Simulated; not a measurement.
# BeTe: response to strain

Base system: BeTe in the zinc blende structure (space group F-43m, No. 216; a = 5.6637 Å). Axes: x, y, z lie along the cube axes.

Strains are applied to the cell and any free atomic positions relax; under biaxial strain the out-of-plane vector relaxes too; under stress the whole cell relaxes.

Level of theory: PBE (plane waves to 420 eV, PAW, spin-orbit coupling left out).

| variant | band gap | volume per atom | gap character |
|---|---|---|---|
| base | 2.03 eV | 22.71 Å³ | – |
| biaxial strain +1.02 %, plane normal [001], relaxed out of plane | [?] | 23.00 Å³ | indirect, Γ → M |
| biaxial strain +4.51 %, plane normal [001], relaxed out of plane | 1.62 eV | 23.93 Å³ | indirect, Γ → M |
| biaxial strain −0.90 %, plane normal [111], relaxed out of plane | 1.96 eV | 22.38 Å³ | indirect, Γ → F |
| biaxial strain +0.55 %, plane normal [111], relaxed out of plane | 2.01 eV | 22.91 Å³ | indirect, Γ → F |
| uniaxial strain ε_yy = +5.81 % | [?] | 24.03 Å³ | indirect, Γ → X |
| tensor shear ε_yz = −3.44 % | 1.52 eV | 22.68 Å³ | indirect, Γ → X |
| uniaxial stress, 8 GPa tension along z | 1.69 eV | 23.93 Å³ | indirect, Γ → X |
| uniaxial stress, 1 GPa tension along x | 1.98 eV | 22.84 Å³ | indirect, Γ → X |
| tensor shear ε_xy = +0.47 % | 1.99 eV | 22.71 Å³ | indirect, Γ → X |

**Question.** What belongs in the blanks?

**Answer.** 
- biaxial strain +1.02 %, plane normal [001], relaxed out of plane, band gap: 1.92 eV
- uniaxial strain ε_yy = +5.81 %, band gap: 1.94 eV

With Te present, leaving out spin-orbit coupling can change the band edges. Beyond what the load breaks, stability against distortions was not tested. Labels are those of the standard path for the cell's own space group.

The program is a code for electronic structure.
